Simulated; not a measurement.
zinc blende BeTe, (001) cell, strained to AlAs (held in plane at the lattice of AlAs): strain +1.16 and +1.16 % in plane, -0.89 % along the normal after relaxing.

```yaml
crystal:
  lattice:
    - [4.05122, 0.00000, 0.00000]
    - [0.00000, 4.05122, 0.00000]
    - [0.00000, 0.00000, 5.61354]
  atoms:
    - { symbol: Be, position: [0.00000, 0.00000, 0.00000] }
    - { symbol: Te, position: [0.50000, 0.00000, 0.25000] }
    - { symbol: Be, position: [0.50000, 0.50000, 0.50000] }
    - { symbol: Te, position: [0.00000, 0.50000, 0.75000] }
```

Values marked by level come from PBE (plane waves to 420 eV, PAW); HSE06 (plane waves to 420 eV, PAW). Geometries and values that name no level are of the first. No spin–orbit coupling; with elements this heavy it can move edges by tenths of an eV. Its k-point mesh 8×8×6, Fermi–Dirac width 0.01 eV. HSE06 ran on meshes of its own (5×5×4); its edges and gaps are taken over the mesh and over extra points off it, mostly where PBE has its edges.

All levels ran on one geometry.

```
level   mesh  gap (eV)  valence edge over the mean potential (eV)  conduction edge (eV)
-----  -----  --------  -----------------------------------------  --------------------
PBE    8×8×6      1.91                                       0.90                  2.81
HSE06  5×5×4      2.58                                       0.45                  3.03
```
